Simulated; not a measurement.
Structure of amorphous Si₃₀N₄₁La (periodic cell): The frame is taken from the quench, at a set temperature of 300 K (mean kinetic temperature of the stretch 347 K), run with the CHGNet potential and a short-range wall. N atoms were pushed apart under 1.9 Å during the dynamics, to hinder bonds among them. The volume is set by the preparation, not predicted. It is a model cell: composition and starting density were chosen by hand, and all elements were melted together. The stretch lasted under a few ps.

```xyz
72
Lattice="9.3683 0.0000 0.0000 0.0000 9.3683 0.0000 0.0000 0.0000 9.3683" Properties=species:S:1:pos:R:3 pbc="T T T"
Si     1.1969     7.2799     4.8627
Si     0.7139     4.8505     2.5625
Si     7.4783     8.1424     1.3597
Si     7.8509     6.1188     8.8889
Si     6.9120     2.3533     5.9032
Si     5.8869     1.2801     1.2729
Si     3.2610     7.3670     7.1526
Si     1.2730     1.4915     0.8105
Si     3.6106     8.2692     4.3551
Si     2.3895     4.2622     9.2064
Si     5.9531     5.6082     6.8202
Si     4.9930     5.3338     4.1739
Si     1.5493     0.7030     3.6468
Si     4.9661     5.9148     1.2676
Si     3.0549     4.7686     6.1390
Si     0.7648     8.1779     8.9148
Si     5.6833     8.2695     9.0574
Si     9.0000     3.8865     9.3051
Si     1.0572     5.6281     7.2725
Si     8.2441     9.3409     4.6165
Si     3.1825     3.0790     3.6143
Si     4.0250     2.9892     0.9376
Si     3.2796     8.6143     1.4438
Si     5.9415     2.6195     7.8185
Si     2.6817     6.1811     2.7810
Si     7.0368     4.1127     2.0940
Si     5.5435     9.3673     6.3198
Si     6.4613     7.7549     4.5373
Si     8.5060     2.3374     3.0524
Si     8.4435     0.9328     8.4950
N      7.4105     8.4906     3.1062
N      7.2097     8.6898     5.8234
N      3.3992     6.8735     1.3404
N      7.5034     4.5627     0.4774
N      8.5261     4.1000     3.0310
N      2.6056     8.3009     5.7535
N      9.3409     2.1966     9.2738
N      7.9529     1.7130     4.6124
N      6.2876     6.1303     5.1064
N      0.5827     1.4623     2.4829
N      0.9881     4.6582     0.7797
N      5.3896     2.3972     0.0027
N      8.7917     7.3699     0.3708
N      4.4712     8.7461     7.6196
N      6.9914     2.3024     2.1499
N      0.5364     8.9055     4.6228
N      2.5368     2.5248     0.1858
N      2.2585     1.9247     4.5656
N      6.1108     7.1114     0.8883
N      4.0089     4.0746     4.9049
N      5.2259     1.7245     6.4275
N      4.2765     2.2674     2.3871
N      7.4664     1.8564     7.4912
N      6.4750     6.7108     7.9904
N      4.0719     4.6313     0.3916
N      6.4080     3.9350     6.8192
N      2.7439     9.0313     3.0292
N      8.8952     5.1359     7.8811
N      5.6827     4.9883     2.5888
N      1.9024     6.9656     8.0901
N      3.8935     6.6456     3.8880
N      4.2562     5.9127     6.8958
N      4.7636     9.2401     1.0216
N      5.1039     8.9058     4.7302
N      0.9968     6.6280     3.1879
N      7.0770     0.1155     0.2695
N      1.5481     5.7351     5.6250
N      0.2239     9.2891     7.6947
N      2.3685     4.4758     2.9762
N      1.8849     9.1970     0.4732
N      2.2272     4.1044     7.4494
La     2.4488     1.2699     6.8224
```

All values below come from PBE, scalar-relativistic without spin-orbit coupling (plane waves to 420 eV, PAW). Sampling: the zone centre alone; Fermi-Dirac width 0.02 eV; no spin polarisation.

Q: What static pressure (without the ions' kinetic part) does the frame have on this sampling and cutoff?

A: -0.20 GPa

Q: Which atoms bear the largest forces, and how large is the r.m.s. force component?

A: N62 (3.49 eV/Å along [-0.97, -0.01, -0.23]), Si7 (3.30 eV/Å along [0.93, 0.26, -0.26]), Si15 (3.05 eV/Å along [0.59, 0.79, -0.15]), N52 (2.98 eV/Å along [-0.42, 0.33, 0.84]), Si24 (2.80 eV/Å along [-0.21, -0.14, 0.97]), N49 (2.69 eV/Å along [0.54, -0.33, 0.77]), N60 (2.54 eV/Å along [-0.92, -0.02, 0.40]), Si14 (2.48 eV/Å along [-0.95, 0.02, -0.30]). The r.m.s. component is 0.99 eV/Å.
